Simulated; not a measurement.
The structure below was relaxed with r2SCAN+rVV10, PAW, 500 eV (no spin-orbit coupling).

Space group P-3m1 (No. 164); a = 3.8578 Å, b = 3.8578 Å, c = 5.0252 Å, α = 90.00°, β = 90.00°, γ = 120.00°

```tsv
atom	site	symmetry	x	y	z
Sn	1a	-3m.	0.0000	0.0000	0.0000
Au	2d	3m.	0.3333	0.6667	0.3352
```

### Question
Write out a cell with all atoms.

### Answer
```xyz
3
Lattice="3.8578 0.0000 0.0000 -1.9289 3.3409 0.0000 0.0000 0.0000 5.0252" Properties=species:S:1:pos:R:3 pbc="T T T"
Sn     0.0000     0.0000     0.0000
Au     0.0000     2.2273     1.6847
Au     1.9289     1.1136     3.3406
```
This is the conventional cell.

A substituted structure can be a hypothetical phase: it was relaxed in the symmetry of its start and not tested for stability.
